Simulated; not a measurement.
# Response to strain in ZrSe2

Consider ZrSe2 in the CdI2 type structure (space group P-3m1, No. 164; a = 3.735 Å, c = 6.032 Å; layered, stacked along the Cartesian z axis).

Strains are applied to the cell and any free atomic positions relax.

Method: plane-wave PAW DFT at the PBE-D3(BJ) level (unnamed code 420 eV), without spin-orbit coupling.

Candidates:
(a) isotropic strain +0.50 %
(b) isotropic strain −1.50 %
(c) isotropic strain +3.00 %

Notes on the quantities. energy relative to the base: free energy F.

Order them by energy relative to the base, highest first.

(c) isotropic strain +3.00 % (+22 meV/atom), (b) isotropic strain −1.50 % (+6.3 meV/atom), (a) isotropic strain +0.50 % (+0.6 meV/atom)

Stability against distortions was not tested. The final runs are not spin-polarised.
